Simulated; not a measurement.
Start of a relaxation of Si0.75Ge0.25 (zinc blende type, (110) cell of 16 atoms) strained to Ge (held in plane at the lattice of Ge; the alloy is one fixed pattern in a 16-atom cell, repeated, and so ordered) (the substrate's cell is 0.3 % off cubic on its mesh, so the two in-plane strains differ):

```yaml
crystal:
  lattice:
    - [8.15529, 0.00000, 0.00000]
    - [0.00000, 11.50129, 0.00000]
    - [0.00000, 0.00000, 3.81589]
  atoms:
    - { symbol: Si, position: [0.00000, 0.00000, 0.00000] }
    - { symbol: Si, position: [0.00000, 0.50000, 0.00000] }
    - { symbol: Si, position: [0.50000, 0.00000, 0.00000] }
    - { symbol: Ge, position: [0.50000, 0.50000, 0.00000] }
    - { symbol: Si, position: [0.25000, 0.12500, 0.00000] }
    - { symbol: Si, position: [0.25000, 0.62500, 0.00000] }
    - { symbol: Si, position: [0.75000, 0.12500, 0.00000] }
    - { symbol: Si, position: [0.75000, 0.62500, 0.00000] }
    - { symbol: Si, position: [0.25000, 0.25000, 0.50000] }
    - { symbol: Si, position: [0.25000, 0.75000, 0.50000] }
    - { symbol: Ge, position: [0.75000, 0.25000, 0.50000] }
    - { symbol: Si, position: [0.75000, 0.75000, 0.50000] }
    - { symbol: Si, position: [0.00000, 0.37500, 0.50000] }
    - { symbol: Ge, position: [0.00000, 0.87500, 0.50000] }
    - { symbol: Ge, position: [0.50000, 0.37500, 0.50000] }
    - { symbol: Si, position: [0.50000, 0.87500, 0.50000] }
```

Calculation: PBE (plane waves to 420 eV, PAW). Spin–orbit coupling is left out. Its k-point mesh 4×3×8, Fermi–Dirac width 0.01 eV.

Held fixed: cell quantities a, b, angles; free forces relaxed under 0.015 eV/Å.

Task: What does it relax into, and how much energy is released?

Result: The energy falls by 0.183 eV, and the end has space group Pm, which the start had and the run cannot lower.

```yaml
crystal:
  lattice:
    - [8.15529, 0.00000, 0.00000]
    - [0.00000, 11.50129, 0.00000]
    - [0.00000, 0.00000, 3.85599]
  atoms:
    - { symbol: Si, position: [0.00070, 0.00324, 0.00000] }
    - { symbol: Si, position: [0.00155, 0.50266, 0.00000] }
    - { symbol: Si, position: [0.49912, 0.99968, 0.00000] }
    - { symbol: Ge, position: [0.49880, 0.50598, 0.00000] }
    - { symbol: Si, position: [0.24862, 0.12310, 0.00000] }
    - { symbol: Si, position: [0.24654, 0.62725, 0.00000] }
    - { symbol: Si, position: [0.75104, 0.11857, 0.00000] }
    - { symbol: Si, position: [0.75366, 0.62600, 0.00000] }
    - { symbol: Si, position: [0.24541, 0.24869, 0.50000] }
    - { symbol: Si, position: [0.25197, 0.75125, 0.50000] }
    - { symbol: Ge, position: [0.75444, 0.24846, 0.50000] }
    - { symbol: Si, position: [0.74818, 0.75092, 0.50000] }
    - { symbol: Si, position: [0.00398, 0.37597, 0.50000] }
    - { symbol: Ge, position: [0.00057, 0.87416, 0.50000] }
    - { symbol: Ge, position: [0.49594, 0.37112, 0.50000] }
    - { symbol: Si, position: [0.49947, 0.87295, 0.50000] }
```
